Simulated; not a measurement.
A stack in vacuum: PtSe2 (1×1) on SnS2 (1×1), started at antiparallel, shifted by (2/3,1/3) (SnS2 octahedral (1T); PtSe2 octahedral (1T); facing atoms over hollows or bridges; layers strained to one cell).

Levels used, each named beside its values: PBE+D3(BJ) (plane waves to 420 eV, PAW); PBE (plane waves to 420 eV, PAW); r2SCAN (plane waves to 500 eV, PAW); PBE+D3(BJ) with spin-orbit coupling (plane waves to 420 eV, PAW); HSE06 (plane waves to 420 eV, PAW). Geometries and values that name no level are of the first. Values not marked SOC have no spin–orbit coupling. Its k-point mesh 9×9×1, Fermi–Dirac width 0.01 eV. HSE06 ran on meshes of its own (9×9×1); its edges and gaps are taken over the mesh and over extra points off it, mostly where PBE has its edges. A dipole correction is on.

Task: Predict its spacing, binding, gap and band alignment.

Result: 
| Quantity | Result |
|---|---|
| gap between facing atomic planes | 2.84 Å |
| step of the vacuum level across the stack (top less bottom) | +0.10 eV |
| in-plane strain of PtSe2 against the same sheet relaxed alone | -1.1 % |
| interaction energy of the frozen layers | -23.1 meV/Å² |
| interaction energy without the D3 term at this geometry | +6.2 meV/Å² |
| interaction energy at r2SCAN, without a dispersion term, at this geometry | +0.1 meV/Å² |
| r2SCAN gap over the mesh and listed points off it | 0.50 eV |
| spacing and interaction energy when relaxed at plain PBE (a flat surface, so the spacing is loose) | 4.2 Å and -0.6 meV/Å² |
| PBE gap over the mesh and listed points off it | 0.25 eV, indirect (lowest direct gap 1.35 eV) |
| valence and conduction edges under the vacuum level of the lower face | 5.49 and 5.24 eV |
| HSE06 gap at the same geometry | 0.85 eV |
| PBE+SOC gap at the same geometry | 0.07 eV |
| valence and conduction offsets, upper less lower, from the shift of the potential inside the sheets | +1.30 and +1.04 eV |
| pair of offsets from the separate layers' vacuum levels | +1.21 and +0.95 eV |
| alignment | type II (staggered) |
